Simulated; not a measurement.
Consider PbO (space group P4/nmm, No. 129; a = 3.970 Å, c = 4.705 Å). Axes: x, y, z lie along a, b, c of the conventional cell.

Structures relaxed with plane-wave PAW DFT at the PBEsol-D3(BJ) level (unnamed code 420 eV), no spin-orbit coupling.

Base:

Simulated powder pattern, Cu Kα1, λ = 1.54056 Å (kinematic, ideal powder, no thermal factors, no anomalous dispersion; the 8 strongest lines at most, above 2 %, up to 2θ = 90°):

| 2θ (°) | I/Imax (%) | hkl |
|---|---|---|
| 29.41 | 100 | (101) |
| 31.86 | 34 | (110) |
| 45.67 | 18 | (200) |
| 50.58 | 26 | (112) |
| 55.26 | 36 | (211) |
| 61.03 | 12 | (202) |
| 63.75 | 12 | (103) |
| 81.89 | 12 | (213) |

After one change:

Simulated powder pattern, Cu Kα1, λ = 1.54056 Å (kinematic, ideal powder, no thermal factors, no anomalous dispersion; the 8 strongest lines at most, above 2 %, up to 2θ = 90°):

| 2θ (°) | I/Imax (%) |
|---|---|
| 29.64 | 100 |
| 31.86 | 35 |
| 45.67 | 18 |
| 51.17 | 26 |
| 55.40 | 36 |
| 61.55 | 12 |
| 82.92 | 12 |
| 88.59 | 12 |

**Question.** Name the change that was made.
A) uniaxial strain ε_zz = −2.40 %
B) uniaxial strain ε_zz = −1.20 %
C) uniaxial strain ε_zz = −1.80 %
D) uniaxial strain ε_zz = −0.60 %

**Answer.** C, uniaxial strain ε_zz = −1.80 %. Its volume per atom is 18.20 Å³ against 18.54 Å³, and its space group is P4/nmm (No. 129).

Whether these cells are dynamically stable was not tested.
